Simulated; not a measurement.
## PBE-D3(BJ) against r2SCAN+rVV10: PbI2, strain tensor (xx, yy, zz, yz, xz, xy) = (−1.49, −0.86, +0.20, +0.55, −0.41, −0.08) %

The parent structure is PbI2 in the CdI2 type structure (space group P-3m1, No. 164; a = 4.559 Å, c = 6.973 Å). Axes: x lies along a and z along c of the hexagonal cell.

(Cell as relaxed with PBE-D3(BJ).)

Levels (PAW, earlier PAW set): PBE-D3(BJ) (420 eV, no spin-orbit coupling); r2SCAN+rVV10 (500 eV, no spin-orbit coupling).

Each level relaxes its own structure.

| base | PBE-D3(BJ) | r2SCAN+rVV10 |
|---|---|---|
| volume per atom | 41.84 Å³ | 42.36 Å³ |
| lattice parameter a | 4.559 Å | 4.560 Å |
| band gap | 2.19 eV | 2.59 eV |

The change: the symmetric strain tensor [-0.0149 -0.0008 -0.0040; -0.0008 -0.0086 0.0054; -0.0040 0.0054 0.0020]; the atoms relax in the strained cell.

```json
[
 {"quantity": "band gap", "PBE-D3(BJ)": "2.17 eV", "r2SCAN+rVV10": "(withheld)"},
 {"quantity": "hole mass (principal values)", "PBE-D3(BJ)": "0.49, 0.57, 0.79 mₑ (at A)", "r2SCAN+rVV10": "(withheld)"},
 {"quantity": "electron mass (principal values)", "PBE-D3(BJ)": "0.22, 0.24, 0.91 mₑ (at A)", "r2SCAN+rVV10": "(withheld)"},
 {"quantity": "shift of the gap caused by the change", "PBE-D3(BJ)": "-0.02 eV", "r2SCAN+rVV10": "(withheld)"},
 {"quantity": "largest internal atomic displacement", "PBE-D3(BJ)": "0.033 Å", "r2SCAN+rVV10": "(withheld)"}
]
```

Question: Predict the r2SCAN+rVV10 column.

Answer: 
- band gap, r2SCAN+rVV10: 2.57 eV
- hole mass (principal values), r2SCAN+rVV10: 0.52, 0.75, 1.1 mₑ (at A)
- electron mass (principal values), r2SCAN+rVV10: 0.23, 0.25, 1.1 mₑ (at A)
- shift of the gap caused by the change, r2SCAN+rVV10: -0.01 eV
- largest internal atomic displacement, r2SCAN+rVV10: 0.034 Å

PBE-D3(BJ)'s band gap lies 0.405 eV below r2SCAN+rVV10's. Neither level is exact; r2SCAN+rVV10 is the comparison here, not a measurement.

With I and Pb present, leaving out spin-orbit coupling can change the band edges. Masses are band curvatures over ±0.01 Å⁻¹ around the edge. Whether these cells are dynamically stable was not tested.
